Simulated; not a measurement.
System: Rh vacancy in TaRh3 (Pm-3m) (neutral cell). The step: one Rh atom jumps into the vacancy from a nearby Rh site; the atom moves 2.71 Å along (0.49, -0.49, 0.00) of the unit cell; the moving atom starts with neighbours 2 Rh at 2.73, 2 Rh at 2.75, 3 Rh at 2.77; 2 Ta at 2.72, 2 Ta at 2.77 Å and ends with 2 Rh at 2.73, 2 Rh at 2.75, 3 Rh at 2.77; 2 Ta at 2.72, 2 Ta at 2.77 Å. DFT values are from the program (plane-wave PAW, 420 eV unless said) in a cell of 32 host sites, spin-restricted, static, with no finite-size correction. Forms of the defect that were not tried may lie lower. For the PBE band: the saddle point's order was not checked, and it lies on a symmetry element of the cell, where a band can be held.

```json
[
 {"Level": "CHGNet universal potential (has no charge state), its own band", "Forward barrier (eV)": "0.86", "Cost of the band or of the saddle's single point": "-"},
 {"Level": "PBE, a 2×2×2 k-point mesh shifted by half a step, band relaxed", "Forward barrier (eV)": "1.85", "Cost of the band or of the saddle's single point": "about 21 core-minutes (a rough figure)"},
 {"Level": "PBE, a 4×4×4 k-point mesh shifted by half a step, same geometries", "Forward barrier (eV)": "1.93", "Cost of the band or of the saddle's single point": "about 7 core-minutes (a rough figure)"},
 {"Level": "r2SCAN at 500 eV, a 2×2×2 k-point mesh shifted by half a step, same geometries", "Forward barrier (eV)": "1.86", "Cost of the band or of the saddle's single point": "very roughly 2.6 core-minutes"}
]
```

The program is a first-principles code.
